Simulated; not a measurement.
How the c axis length of Al3Pt2 (P-3m1, No. 164; structure not from a measured cell) moves with the method

No measured value is used here.

```csv
level (code),value (Å)
LDA,(withheld)
PBE-D3(BJ),5.188
r²SCAN+rVV10,5.181
```

**Question.** Complete the blanks.

**Answer.** 
- LDA, value (Å): 5.150

The crystal itself was run without spin with r²SCAN+rVV10; a magnetic state was not tried in these runs. Density-functional levels without +SOC have no spin–orbit coupling. LDA, PBE-D3(BJ), r²SCAN+rVV10: the relaxation could not lower the start's symmetry, so the cell can be a saddle point above a distorted one. Cutoffs differ between the levels. The program's density-functional and Hartree–Fock values are scalar-relativistic unless marked +SOC, with PAW data made under PBE.
